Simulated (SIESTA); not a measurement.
**Input and output of a self-consistent single point for NaF (Fm-3m, 2 atoms in the cell) (SIESTA)**

Level of theory: GGA PBE, numerical atomic orbitals DZP, PseudoDojo PBE standard norm-conserving potentials (rewritten from UPF to PSML) (SIESTA).

Input as run:

```
# files in the folder: Na.psml F.psml (PseudoDojo PBE standard)
SystemName  NaF
SystemLabel siesta

NumberOfAtoms                2
NumberOfSpecies              2
%block ChemicalSpeciesLabel
  1 11 Na
  2 9 F
%endblock ChemicalSpeciesLabel
LatticeConstant              1.0 Ang
%block LatticeVectors
     0.000000000    2.267379000    2.267379000
     2.267379000    0.000000000    2.267379000
     2.267379000    2.267379000    0.000000000
%endblock LatticeVectors
AtomicCoordinatesFormat      Ang
%block AtomicCoordinatesAndAtomicSpecies
     0.000000000    0.000000000    0.000000000  1
     2.267379000    2.267379000    2.267379000  2
%endblock AtomicCoordinatesAndAtomicSpecies

XC.functional                GGA
XC.authors                   PBE
PAO.BasisSize                DZP
PAO.EnergyShift              0.005 Ry
MeshCutoff                   400 Ry
%block kgrid.MonkhorstPack
   10   0   0  0.0
    0  10   0  0.0
    0   0  10  0.0
%endblock kgrid.MonkhorstPack
OccupationFunction           FD
ElectronicTemperature        10 K

MaxSCFIterations             150
SCF.Mixer.Method             Broyden
SCF.Mixer.Weight             0.25
SCF.Mixer.History            6
SCF.DM.Tolerance             1.0E-04
Diag.ParallelOverK           true
WriteForces                  true
```

Output, abridged:

```
reinit: Reading from file input.fdf

reinit: System Name: NaF
reinit: System Label: siesta

coor:   Atomic-coordinates input format  =     Cartesian coordinates
coor:                                          (in Angstroms)

siesta: Atomic coordinates (Bohr) and species
siesta:      0.00000   0.00000   0.00000  1        1
siesta:      4.28473   4.28473   4.28473  2        2

siesta: System type = bulk

initatomlists: Number of atoms, orbitals, and projectors:      2    22    21

siesta: ******************** Simulation parameters ****************************
redata: Spin configuration                          = none
redata: Time-Reversal Symmetry                      = T
redata: Number of Atomic Species                    =        2
redata: Mesh Cutoff                                 =   400.0000 Ry
redata: Net charge of the system                    =     0.0000 |e|
redata: Min. number of SCF Iter                     =        0
redata: Max. number of SCF Iter                     =      150
redata: SCF convergence failure will abort job
redata: SCF mix quantity                            = Hamiltonian
redata: Mix DM or H after convergence               =   F
redata: Recompute H after scf cycle                 =   F
redata: Mix DM in first SCF step                    =   T
redata: No kicks to SCF
redata: DM Mixing Weight for Kicks                  =     0.5000
redata: Require Harris convergence for SCF          =   F
redata: Harris energy tolerance for SCF             =     0.000100 eV
redata: Require DM convergence for SCF              =   T
redata: DM tolerance for SCF                        =     0.000100
redata: Require EDM convergence for SCF             =   F
redata: EDM tolerance for SCF                       =     0.001000 eV
redata: Require H convergence for SCF               =   T
redata: Hamiltonian tolerance for SCF               =     0.001000 eV
redata: Require (free) Energy convergence for SCF   =   F
redata: (free) Energy tolerance for SCF             =     0.000100 eV
redata: Using DFT-D3 dispersion                     =   F
redata: Using Saved Data (generic)                  =   F
redata: Method of Calculation                       = Diagonalization
redata: Electronic Temperature                      =    10.0000 K
redata: Number of TDED substeps                     =        3
redata: Dynamics option                             = Single-point calculation
redata: Save all siesta data in one NC              =   F
redata: ***********************************************************************

%block SCF.Mixers
  Broyden
%endblock SCF.Mixers

%block SCF.Mixer.Broyden
  # Mixing method
  method broyden

  # Mixing options
  weight 0.2500
  weight.linear 0.2500
  weight.prime 0.2500
  history 6
%endblock SCF.Mixer.Broyden

DM_history_depth set to one: no extrapolation allowed by default for geometry relaxation
Size of DM history Fstack: 1
Total number of electrons:    16.000000
Total ionic charge:    16.000000

* ProcessorY, Blocksize:    1  23

* Orbital distribution balance (max,min):    22    22

k-point displ. along   1 input, could be:     0.00    0.50
k-point displ. along   2 input, could be:     0.00    0.50
k-point displ. along   3 input, could be:     0.00    0.50
 Kpoints in:          600 . Kpoints trimmed:          560

siesta: k-grid: Number of k-points = 560
siesta: k-points from Monkhorst-Pack grid
siesta: k-cutoff (effective) =    16.033 Ang
siesta: k-point supercell and displacements
siesta: k-grid:    10     0     0      0.000
siesta: k-grid:     0    10     0      0.000
siesta: k-grid:     0     0    10      0.000

diag: Algorithm                                     = D&C
diag: Parallel over k                               =   F
diag: Use parallel 2D distribution                  =   F
diag: Parallel block-size                           = 23
diag: Parallel distribution                         =     1 x     1
diag: Used triangular part                          = Lower
diag: Absolute tolerance                            =  0.100E-15
diag: Orthogonalization factor                      =  0.100E-05
diag: Memory factor                                 =  1.0000

superc: Internal auxiliary supercell:     9 x     9 x     9  =     729
superc: Number of atoms, orbitals, and projectors:   1458  16038  15309

                        Single-point calculation

superc: Internal auxiliary supercell:     9 x     9 x     9  =     729
superc: Number of atoms, orbitals, and projectors:   1458  16038  15309

outcell: Unit cell vectors (Ang):
        0.000000    2.267379    2.267379
        2.267379    0.000000    2.267379
        2.267379    2.267379    0.000000

outcell: Cell vector modules (Ang)   :    3.206558    3.206558    3.206558
outcell: Cell angles (23,13,12) (deg):     60.0000     60.0000     60.0000
outcell: Cell volume (Ang**3)        :     23.3132
new_DM -- step:     1
Initializing Density Matrix...

Attempting to read DM from file... Failed...
DM filled with atomic data:

InitMesh: MESH = 32 x 32 x 32 = 32768
InitMesh: Mesh cutoff (required, used) =   400.000   412.872 Ry

stepf: Fermi-Dirac step function

        iscf     Eharris(eV)        E_KS(eV)     FreeEng(eV)     dDmax    Ef(eV) dHmax(eV)
   scf:    1    -1914.421454    -1916.608793    -1916.608793  0.520472 -8.252364  6.453526
   scf:    2    -1917.679394    -1917.224466    -1917.224466  0.176210 -8.850657  2.508852
   scf:    3    -1917.376659    -1917.339310    -1917.339310  0.116547 -9.447744  0.645437
   scf:    4    -1917.342922    -1917.342549    -1917.342549  0.039283 -9.831815  0.240424
   scf:    5    -1917.343548    -1917.343421    -1917.343421  0.012461 -9.856120  0.026865
   scf:    6    -1917.343458    -1917.343453    -1917.343453  0.004744 -9.839820  0.013831
   scf:    7    -1917.343457    -1917.343455    -1917.343455  0.001088 -9.835769  0.000354
   scf:    8    -1917.343455    -1917.343455    -1917.343455  0.000061 -9.835630  0.000176

SCF Convergence by DM+H criterion
max |DM_out - DM_in|         :     0.0000610713
max |H_out - H_in|      (eV) :     0.0001759794
SCF cycle converged after 8 iterations

Using DM_out to compute the final energy and forces

siesta: E_KS(eV) =            -1917.3435

siesta: E_KS - E_eggbox =     -1917.3435

siesta: Atomic forces (eV/Ang):
     1    0.000000    0.000000   -0.000000
     2   -0.000000    0.000000    0.000000
   Tot    0.000000    0.000000    0.000000
   Max    0.000000
   Res    0.000000    sqrt( Sum f_i^2 / 3N )
   Max    0.000000    constrained

Stress tensor Voigt[x,y,z,yz,xz,xy] (kbar):      -48.20      -48.20      -48.20       -0.34       -0.34       -0.34
(Free)E + p*V (eV/cell)    -1916.6421
Target enthalpy (eV/cell)    -1917.3435

siesta: Program's energy decomposition (eV):
siesta: Ebs     =      -419.357374
siesta: Eions   =      2583.431751
siesta: Ena     =       276.233252
siesta: Ekin    =      1202.732900
siesta: Enl     =      -474.442868
siesta: Eso     =         0.000000
siesta: Edftu   =         0.000000
siesta: DEna    =         1.312808
siesta: DUscf   =         0.472715
siesta: DUext   =         0.000000
siesta: Ex      =      -321.676945
siesta: Ec      =       -18.543566
siesta: Exc     =      -340.220511
siesta: Eharris =     -1917.343455
siesta: Etot    =     -1917.343455
siesta: FreeEng =     -1917.343455

siesta: Stress tensor (static) (eV/Ang**3):
siesta:    -0.030084   -0.000210   -0.000210
siesta:    -0.000210   -0.030084   -0.000210
siesta:    -0.000210   -0.000210   -0.030084

siesta: Cell volume =         23.313225 Ang**3

siesta: Pressure (static):
siesta:                Solid            Molecule  Units
siesta:           0.00032765          0.00032765  Ry/Bohr**3
siesta:           0.03008367          0.03008367  eV/Ang**3
siesta:          48.19935492         48.19935492  kBar
```

The run converged in 8 iterations.

The starting cell comes from a database of computed structures (which also holds hypothetical and non-ambient phases and stackings), without a prior relaxation at this level. Its lattice was rescaled by a random factor within 2.5 % of one. Values carry the incompleteness of an atom-centred basis. With a pressure of about 5 GPa the cell is away from its equilibrium volume at this level.
